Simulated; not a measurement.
Consider the following.

```
SiC
1.0
    0.00000     2.10154     2.10154
    2.10154     0.00000     2.10154
    2.10154     2.10154     0.00000
C Si
1 1
Cartesian
  3.15230   3.15230   3.15230
  0.00000   0.00000   0.00000
```

A single point on SiC with a change (P = 30 GPa), its geometry relaxed with r2SCAN.

Method: HSE06 (PAW, spin-orbit coupling included). Γ-centred 8×8×8 mesh, Fermi–Dirac width 0.01 eV.

### Question
Estimate the band gap.

### Answer
2.15 eV.

### Question
What is the computed valence-band top at Γ (three highest Kramers pairs, from the VBM)?

### Answer
0.00, 0.00, -0.02 eV.

Single-point levels were not relaxed again; they use the geometry named. HSE06 gaps are upper bounds (no full band path). Relaxations keep the symmetry of their start, so a distortion to a lower symmetry or another phase is not found. The cell may lie outside the range where this phase exists.
